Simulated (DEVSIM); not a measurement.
Structure: abrupt GaP p-n junction, at 300 K.

Layer 1 from the left is GaP, thickness (μm) 82.0, Na (cm⁻³) 3.7e15, τn (s) 6.4e-7, τp (s) 6.4e-7. Layer 2 from the left is GaP, thickness (μm) 13.0, Nd (cm⁻³) 1.4e16, τn (s) 6.4e-7, τp (s) 6.4e-7.

Left contact: ohmic. Right contact: ohmic. Voltage is applied to the left contact. Recombination: SRH at mid-gap, radiative. Mobility is μmin + (μ − μmin)/(1 + (N/Nref)^α).

This is a model device: material constants are rounded textbook-type values typed into the input, and sizes, dopings and lifetimes were drawn at random. Values at 300 K.

GaP: gap (eV) 2.26, affinity (eV) 3.8, permittivity 11.1, Nc (cm⁻³) 1.8e19, Nv (cm⁻³) 1.9e19, μn (cm²/Vs) 250, μp (cm²/Vs) 150, μn,min 10, μp,min 10, Nref,n 4.4e18, Nref,p 1e18, αn 0.8, αp 0.85, B (cm³/s) 1e-13.

DEVSIM, 1D drift-diffusion, Boltzmann statistics, complete ionisation; no tunnelling, impact ionisation, image-force lowering or self-heating.

Problem. What does the simulation give for the dark forward voltage at 1 A/cm², the dark forward voltage at 100 A/cm², the largest field in the device at zero bias?

Solution. dark forward voltage at 1 A/cm² 1.866 V; dark forward voltage at 100 A/cm² 3.125 V; largest field in the device at zero bias 41000 V/cm.
